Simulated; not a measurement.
Step 1 of the relaxation of Hf on the Ga site in beta Ga2O3, charge +1: positions (Å) and forces (eV/Å). These are PBE, PAW (plane waves to 420 eV) values and carry that method's errors. 2×2×2 shifted k-points, no spin polarisation. The relaxation began from host sites, with small random moves. Other starts of this defect can end lower.

```
120
Lattice="12.4550 0.0000 0.0019 0.0000 9.2503 0.0000 -2.7845 0.0000 11.4200" Properties=species:S:1:pos:R:3:forces:R:3 pbc="T T T"
Hf     0.0396    -0.0396     4.5015    0.4731    1.6538    1.1289
Ga     1.4826     1.5489     1.7694    1.1983    0.7952   -0.4964
Ga     3.2556    -0.0137     3.8770    1.9310    0.3497    0.2864
Ga     4.8177     1.5378     1.1798    0.1827    0.0031   -0.1125
Ga     6.2467     1.5361     4.5425   -0.2090    0.2363   -0.1462
Ga     7.7730     0.0012     1.7935   -0.5043    0.1843   -0.2852
Ga     9.5748     1.5629     3.9453   -1.8729    0.1191   -0.6294
Ga    11.0367     0.0498     1.2048    0.0467   -1.0826   -1.7400
O     -0.9585     1.5572     4.1929   -1.2482    0.1286   -0.2571
O      1.8758     0.0025     0.6256   -0.1252    0.3180   -0.1300
O      1.3959    -0.0227     3.1703    1.2572    0.0903   -1.0404
O      3.4609     1.5356     2.4938   -0.5355   -0.1499    0.2235
O      2.9047     1.5398     5.1253   -0.2827   -0.4908   -0.9251
O      5.8292     0.0028     1.4677   -0.1962   -0.1459   -0.0236
O      5.2479     0.0067     4.2461   -0.4514   -0.1860   -0.0383
O      8.1125     1.5362     0.6176    0.0356    0.1173    0.1225
O      7.6014     1.5387     3.2314    0.5044   -0.0568   -0.0386
O      9.6930     0.0284     2.4369   -0.2553   -0.1810    1.5601
O      9.1363    -0.0350     5.1127    0.6598    0.3903   -0.8335
O     12.0190     1.5548     1.5185    0.6415   -0.0347    0.2128
Ga    -1.3819    -0.0003    10.2394   -0.0676    0.0788    0.0184
Ga     0.1291     1.5207     7.5583    0.2745    1.0462    0.7546
Ga     1.9148     0.0023     9.6259    0.1162    0.0352    0.3195
Ga     3.4286     1.5328     6.8823    0.2788    0.1288    0.4605
Ga     4.8436     1.5465    10.2430    0.0154   -0.0750    0.0775
Ga     6.3798     0.0034     7.5022   -0.1420   -0.0578    0.0610
Ga     8.1303     1.5497     9.6300   -0.1044   -0.1365    0.0195
Ga     9.6521    -0.0589     6.8737    0.0202    0.8006    1.0274
O     -2.3762     1.5501     9.9570   -0.0169   -0.1427    0.0356
O      0.4777     0.0522     6.3596    0.6498   -0.6577    0.5990
O     -0.0214     0.0052     8.9354    0.1263   -0.1120   -0.1895
O      2.0665     1.5483     8.2041   -0.1030   -0.1546   -0.0490
O      1.5517     1.5388    10.8021   -0.0250    0.0106   -0.1221
O      4.4347    -0.0056     7.1735   -0.1504    0.0614   -0.0267
O      3.8516    -0.0020     9.9637   -0.0728    0.0238   -0.0947
O      6.7182     1.5349     6.3290    0.1087    0.1263    0.2442
O      6.2176     1.5458     8.9403    0.0570    0.0228   -0.1397
O      8.2931     0.0033     8.2074    0.3572   -0.0905   -0.3067
O      7.7781     0.0040    10.7982    0.2708    0.0539    0.4461
O     10.7092     1.5231     7.1575   -1.1807   -0.3892   -0.3987
Ga    -0.0465     3.0777     4.5374    1.6602    1.6540    0.4443
Ga     1.5428     4.6256     1.8009    0.0484    0.1021   -0.1220
Ga     3.2928     3.0822     3.9236    0.3711    0.0433    0.0215
Ga     4.8232     4.6328     1.1684    0.0647   -0.0993    0.0526
Ga     6.2364     4.6303     4.5450   -0.1000   -0.0506   -0.1983
Ga     7.7566     3.0793     1.7929   -0.1183   -0.0487   -0.0962
Ga     9.5267     4.6327     3.9129   -0.2357   -0.0136   -0.1844
Ga    11.0559     3.0801     1.1685   -0.4963    0.7424   -0.1088
O     -0.9888     4.6183     4.2394    0.1043    0.6497    0.1648
O      1.8839     3.0880     0.6315   -0.1927   -0.2068   -0.1421
O      1.4237     3.1094     3.2513   -1.1410   -0.5818    0.1010
O      3.4572     4.6299     2.4805   -0.0510    0.1059    0.1049
O      2.9597     4.6260     5.0854   -0.1190    0.0944   -0.0362
O      5.8122     3.0812     1.4649    0.0855    0.0747    0.0157
O      5.2405     3.0902     4.2395   -0.0398   -0.2143    0.0712
O      8.1201     4.6282     0.6233   -0.0126   -0.0618    0.1182
O      7.6019     4.6316     3.2185    0.1042   -0.0088    0.1527
O      9.6797     3.0865     2.4825    0.2692   -0.1388    0.2177
O      9.1833     3.0764     5.0854    0.2502   -0.0893    0.1389
O     12.0502     4.6180     1.4625   -0.0536    0.0925    0.0303
Ga    -1.3770     3.0850    10.2394    0.0625    0.1718    0.1965
Ga     0.1383     4.6211     7.4990    0.1259   -0.2434    0.4402
Ga     1.9114     3.0868     9.6202    0.0475   -0.0051    0.2033
Ga     3.4314     4.6207     6.8753    0.1374    0.0350    0.2219
Ga     4.8411     4.6242    10.2542    0.1370    0.0808   -0.0510
Ga     6.3745     3.0906     7.5101   -0.1503   -0.0893   -0.0842
Ga     8.1368     4.6224     9.6356   -0.1483    0.0630   -0.0199
Ga     9.6575     3.0771     6.8903    0.1238   -0.2733    0.1493
O     -2.3822     4.6249     9.9464    0.0198   -0.0803    0.0098
O      0.4539     3.0383     6.3445   -0.0283    0.2758   -0.4911
O     -0.0215     3.0845     8.9272    0.0574   -0.0108    0.0443
O      2.0675     4.6316     8.2039   -0.1140   -0.0859   -0.2511
O      1.5655     4.6192    10.7970   -0.0589    0.0555   -0.1021
O      4.4268     3.0746     7.1763    0.0020    0.0299   -0.0334
O      3.8534     3.0909     9.9517   -0.1006   -0.1513   -0.0305
O      6.7183     4.6314     6.3283    0.1201   -0.0872    0.1669
O      6.2129     4.6341     8.9329    0.1036   -0.1205    0.0348
O      8.2940     3.0874     8.1911    0.0871   -0.0715    0.0604
O      7.7880     3.0797    10.8061    0.0418   -0.0122   -0.0980
O     10.6559     4.6172     7.1735    0.0306    0.2221   -0.1182
Ga     0.0454     6.1855     4.5850    0.3661   -2.4399   -0.5727
Ga     1.5083     7.7458     1.7568    0.7201   -1.3847   -0.6104
Ga     3.3047     6.1733     3.9162    0.1499   -0.6473   -0.4044
Ga     4.8132     7.7077     1.1717    0.4062    0.1682   -0.1560
Ga     6.2366     7.7098     4.5469   -0.1846    0.1052   -0.0147
Ga     7.7613     6.1611     1.8015   -0.1911   -0.0063   -0.3156
Ga     9.4670     7.7156     3.9090   -0.5671   -0.6011   -0.2235
Ga    11.0413     6.1654     1.1704    0.2205    0.0479   -0.0897
O     -0.9583     7.6742     4.2852   -2.1758   -1.5656   -0.4996
O      1.8835     6.1591     0.6192   -0.0908    0.2846    0.1346
O      1.3350     6.1345     3.1959    0.1752    0.6342    0.5544
O      3.4642     7.7076     2.4822   -0.5985    0.0709    0.2659
O      2.9939     7.6666     5.0883   -0.8307    0.7929   -0.3762
O      5.8200     6.1757     1.4683    0.0051   -0.0793    0.0213
O      5.2377     6.1727     4.2505    0.0875   -0.0121   -0.0458
O      8.1081     7.7134     0.6314    0.0678   -0.1171    0.0121
O      7.6004     7.7111     3.2166    0.1430    0.0578    0.1299
O      9.6844     6.1603     2.4830    0.1238    0.2948    0.2892
O      9.1774     6.1731     5.0818    0.1559    0.1092    0.1066
O     12.0520     7.7316     1.5230   -0.5523    0.1692   -0.0095
Ga    -1.3814     6.1582    10.2487    0.0819    0.1272   -0.0721
Ga     0.1832     7.7319     7.4647   -0.0933   -0.7066    1.5027
Ga     1.8989     6.1669     9.6213    0.1049   -0.1688    0.2116
Ga     3.4324     7.7139     6.8762    0.5573   -0.3373    0.5619
Ga     4.8426     7.7020    10.2510    0.1635    0.0953    0.0157
Ga     6.3670     6.1607     7.5096   -0.0717    0.0824    0.0522
Ga     8.1311     7.7087     9.6190   -0.1312    0.0518    0.1905
Ga     9.6505     6.1664     6.8899   -0.1566   -0.4149    0.0611
O     -2.3728     7.7161     9.9546   -0.0849   -0.1808   -0.0252
O      0.5485     6.1753     6.3519   -0.1050    0.1827   -0.3032
O     -0.0125     6.1622     8.9402   -0.0243    0.0430   -0.2924
O      2.0731     7.7116     8.2013   -0.1909    0.1776   -0.3375
O      1.5547     7.7007    10.7952   -0.0366    0.1382   -0.0737
O      4.4361     6.1625     7.1784   -0.2845    0.1089   -0.0806
O      3.8568     6.1639     9.9504   -0.2284    0.0481   -0.0292
O      6.7141     7.7035     6.3399    0.1535    0.0343   -0.0600
O      6.2123     7.7086     8.9248    0.0165    0.0263    0.1249
O      8.2928     6.1660     8.2081    0.2069    0.0729   -0.1659
O      7.7774     6.1667    10.7999    0.1344    0.0913    0.0730
O     10.6993     7.6794     7.1482    0.0032    0.2683   -0.1178
```

The cell's energy here lies 1.46 eV above the relaxed end, reached after 7 steps.
